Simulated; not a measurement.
Take BN in the wurtzite structure (space group P6_3mc, No. 186; a = 2.555 Å, c = 4.225 Å) as the base.

All numbers come from PBE/PAW, scalar-relativistic without spin-orbit coupling.

Carriers are added with a uniform background; the cell is held fixed and the atoms in it are relaxed again, so the gap shift includes their displacement; the Fermi–Dirac width is that of 300 K.

One change was made to it. Results:

| quantity | base | after |
|---|---|---|
| Fermi level relative to the doped band's edge (positive inside the band; to 0.05 eV) | – | +1.80 eV |
| gap between the host's bands | 5.23 eV | 4.48 eV |
| gap character | indirect, Γ → K | indirect, Γ → K |

Task: Which of these changes matches the shifts?
A) electrons 1.0×10^22 cm⁻³
B) electrons 2.0×10^22 cm⁻³
C) electrons 1.0×10^21 cm⁻³
D) electrons 3.0×10^21 cm⁻³

Result: A, electrons 1.0×10^22 cm⁻³. For comparison, the Fermi level from band edge in the other runs: electrons 2.0×10^22 cm⁻³ gives +2.25 eV; electrons 1.0×10^21 cm⁻³ gives +0.50 eV; electrons 3.0×10^21 cm⁻³ gives +1.00 eV.

Charged cell with a jellium background: band edges are those of the host's band count, energies are not comparable with the neutral cell, and many-body gap narrowing is missing. Gaps are read on the SCF mesh and a high-symmetry path. No phonon test of stability was made.
